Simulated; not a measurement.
The (100) surface of fcc Rh in its 1x1 cell, outermost plane spacing 1.92 Å in the ideal cut

Method: PBE (plane waves to 420 eV, PAW).

Set-up: 6 atoms, 9.6 Å thick at the start (thin: gaps and levels are the slab's own); mesh 14x14x1; 0.1 eV smearing; dipole correction on; all atoms relaxed; start symmetry kept, larger cells not searched; no spin, no spin-orbit, no U.

The surface energy (mean of both faces) is 2.39 J/m². The surface energy before relaxation comes out as 2.44 J/m² and the work function of the top face is 5.06 eV. The energy released by relaxation is 0.047 eV and the cost is about 100 core-seconds (a rough figure).
